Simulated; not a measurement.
The reference is CsPbCl3 in the cubic perovskite structure (space group Pm-3m, No. 221).

```
CELL_PARAMETERS angstrom
      5.73560     0.00000     0.00000
      0.00000     5.73560     0.00000
      0.00000     0.00000     5.73560
ATOMIC_POSITIONS crystal
  Cs 0.00000 0.00000 0.00000
  Pb 0.50000 0.50000 0.50000
  Cl 0.00000 0.50000 0.50000
  Cl 0.50000 0.50000 0.00000
  Cl 0.50000 0.00000 0.50000
```

Cartesian axes are those of the cell as printed.

Calculations: plane-wave PAW DFT at the PBE level (unnamed code 420 eV), no spin-orbit coupling.

Before the change:

```
Quantity                          Value
-----------------------------  --------
Pressure                       0.00 GPa
Shortest interatomic distance   2.868 Å
Band gap                        2.21 eV
```

Perturbation: strain tensor (xx, yy, zz, yz, xz, xy) = (−0.52, −1.98, −1.23, +0.39, −0.14, +0.62) %, atoms relaxed at fixed cell.

Problem. How does this affect the pressure, shortest interatomic distance, band gap and electron mass?

Solution. The pressure (mean of the normal stresses, compression positive) goes from zero to 0.91 GPa; the shortest interatomic distance decreases by 0.057 Å, from 2.868 Å to 2.811 Å; the band gap falls by 0.20 eV to 2.01 eV; the electron mass is 0.12 mₑ along x, 0.65 mₑ along y, 0.77 mₑ along z (at R).

Spin-orbit coupling, missing from the scalar runs, can matter with Pb. Masses are band curvatures over ±0.01 Å⁻¹ around the edge. Whether these cells are dynamically stable was not tested. Many cubic perovskites are stable only at high temperature; tilts and polar distortions were not tested. This is not the structure that CsPbCl3 has at room temperature and ambient pressure.
